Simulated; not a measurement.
Start from Al in the fcc (Cu type) structure (space group Fm-3m, No. 225; a = 3.9839 Å; relaxed with 0.1 eV smearing). Axes: x, y, z lie along the cube axes.

Calculations: LDA, scalar-relativistic without spin-orbit coupling.

It is then changed as follows: compressive biaxial strain of 2.00 % in the plane normal to [001], as in epitaxy on a mismatched substrate; the out-of-plane cell vector and the atoms relax.

Problem. Estimate the effect on the out-of-plane strain.

Solution. The out-of-plane strain comes out as +2.29 %.

Problem. Estimate the effect on the energy relative to the base.

Solution. The energy grows by 4.6 meV/atom.

Problem. What does the calculation give for the in-plane stress after the change?

Solution. The mean in-plane stress (compression positive) comes out as +2.5 GPa.

Stability against distortions was not tested.
